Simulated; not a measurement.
Base system: MoS2 in the 2H-MoS2 type structure (space group P6_3/mmc, No. 194; a = 3.173 Å, c = 12.437 Å; layered, stacked along the Cartesian z axis).

All numbers come from r2SCAN+rVV10/PAW, no spin-orbit coupling, earlier PAW set.

For the base:

- Lattice parameter a: 3.173 Å

It is then changed as follows: every Mo is replaced by Bi; the structure is relaxed again.

Tabulated Pauling electronegativity and covalent radius: Mo 2.16, 1.54 Å; Bi 2.02, 1.48 Å.

### Question
What does the calculation give for the lattice parameter a after the change?

### Answer
The lattice parameter a grows by 0.702 Å to 3.875 Å.

No phonon test of stability was made. As relaxed here, BiS2 is a hypothetical phase, not in the database extracts checked. All final runs are without spin polarisation. BiS2 kept the space group P6_3/mmc and six S neighbours around each metal atom on relaxing, but its cell changed shape markedly: a grew while c shrank to 11.172 Å.
